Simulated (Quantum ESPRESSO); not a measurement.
Input and output of a self-consistent single point for KTaO3 (Pm-3m, 5 atoms in the cell) (Quantum ESPRESSO).

Level of theory: PBEsol+U, PseudoDojo standard norm-conserving (PBESOL) pseudopotentials (plane waves; Quantum ESPRESSO).

```yaml
crystal:
  lattice:
    - [3.94135, 0.00000, 0.00000]
    - [0.00000, 3.94135, 0.00000]
    - [0.00000, 0.00000, 3.94135]
  atoms:
    - { symbol: K, position: [0.50000, 0.50000, 0.50000] }
    - { symbol: Ta, position: [0.00000, 0.00000, 0.00000] }
    - { symbol: O, position: [0.00000, 0.50000, 0.00000] }
    - { symbol: O, position: [0.50000, 0.00000, 0.00000] }
    - { symbol: O, position: [0.00000, 0.00000, 0.50000] }
```

Reference input (self-consistent single point, DFT, PBEsol, plane waves, PseudoDojo standard norm-conserving (PBESOL) pseudopotentials): ecutwfc = 85 Ry; occupations = smearing; smearing = fd; degauss = 0.0036749 Ry; potentials = {K: K.upf, Ta: Ta.upf, O: O.upf}; K_POINTS = automatic 8 8 8 0 0 0; conv_thr = 1e-10 Ry; mixing_beta = 0.4. This run's input differs from it in these lines:

```diff
@@ -34,2 +34,4 @@
 8 8 8  0 0 0
+HUBBARD {atomic}
+U Ta-5d 8
```

Log, with long lists cut:

```
     Self-consistent Calculation

     iteration #  1     ecut=    85.00 Ry     beta= 0.40

     =================== HUBBARD OCCUPATIONS ===================
     ------------------------ ATOM    2 ------------------------
     Tr[ns(  2)] =   3.70431
     eigenvalues:
       0.277  0.277  0.277  0.510  0.510

     Number of occupied Hubbard levels =    3.7043

     total energy              =    -288.25349215 Ry
     estimated scf accuracy    <       1.95857910 Ry

     iteration #  2     ecut=    85.00 Ry     beta= 0.40

     total energy              =    -288.83817149 Ry
     estimated scf accuracy    <       0.22527548 Ry

     iteration #  3     ecut=    85.00 Ry     beta= 0.40

     total energy              =    -288.86944550 Ry
     estimated scf accuracy    <       0.05281899 Ry

   [... 10 blocks of this kind left out ...]

     iteration # 14     ecut=    85.00 Ry     beta= 0.40

     total energy              =    -288.87896854 Ry
     estimated scf accuracy    <          1.4E-09 Ry

     iteration # 15     ecut=    85.00 Ry     beta= 0.40
     End of self-consistent calculation

     =================== HUBBARD OCCUPATIONS ===================
     ------------------------ ATOM    2 ------------------------
     Tr[ns(  2)] =   5.31301
     eigenvalues:
       0.450  0.450  0.450  0.653  0.653

     Number of occupied Hubbard levels =    5.3130

     the Fermi energy is    10.3111 ev

!    total energy              =    -288.87896854 Ry
     estimated scf accuracy    <          9.0E-11 Ry
     smearing contrib. (-TS)   =      -0.00000000 Ry
     internal energy E=F+TS    =    -288.87896854 Ry

     Hubbard energy            =       0.70301428 Ry

     convergence has been achieved in  15 iterations

     Forces acting on atoms (cartesian axes, Ry/au):

     atom    1 type  1   force =     0.00000000    0.00000000    0.00000000
   [... zero for the other atoms too ...]

     Total force =     0.000000     Total SCF correction =     0.000000

          total   stress  (Ry/bohr**3)                   (kbar)     P=       34.26
   0.00023289   0.00000000   0.00000000           34.26        0.00        0.00
   0.00000000   0.00023289   0.00000000            0.00       34.26        0.00
   0.00000000   0.00000000   0.00023289            0.00        0.00       34.26

   JOB DONE.
```

The run converged in 15 iterations. Against the reference run the pressure goes from 5.84 to 3.43 GPa and the gap on the mesh goes from 2.223 to 2.540 eV. The full log also holds: “c_bands:  1 eigenvalues not converged”.

The starting cell comes from a database of computed structures (which also holds hypothetical and non-ambient phases and stackings), without a prior relaxation at this level. Its lattice was rescaled by a random factor within 2.5 % of one. Spin-orbit coupling is off. Spin polarisation is off. The U value is a test value. The Ta 5d shell is formally empty in this compound: the occupation in the log reflects covalency with oxygen and the overlap of the atomic projectors with neighbouring atoms. With a pressure of about 3 GPa the cell is away from its equilibrium volume at this level.

Cost on one core of a shared machine: roughly 90 s.
